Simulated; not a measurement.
Base system: CdGa₂Se₄ (space group I-4, No. 82; a = 5.868 Å, c = 10.979 Å). Axes: x, y, z lie along a, b, c of the conventional cell.

The change: the cell is compressed by 0.75 % along x with no lateral relaxation, atoms relaxed at fixed cell.

The values are results of Kohn–Sham DFT with the PBE functional, run with PAW and 420 eV plane waves, no SOC, not measurements.

Task: Give the band edges at the high-symmetry points of the new zone, measured from its valence-band maximum.

Result: 
| point | valence edge (eV) | conduction edge (eV) |
|---|---|---|
| Γ | 0.00 | 1.34 |
| A | -0.33 | 2.06 |
| I₂ | -0.51 | 2.61 |
| I | -0.51 | 2.61 |
| M₂ | -0.32 | 2.06 |
| Y | -0.71 | 2.59 |
| L₂ | -0.32 | 3.10 |
| V₂ | -0.32 | 3.11 |

The gap is 1.34 eV, direct at Γ.

The cells carry an imposed strain or load. Stability against distortions was not tested. k-point labels follow each cell's own Brillouin zone.
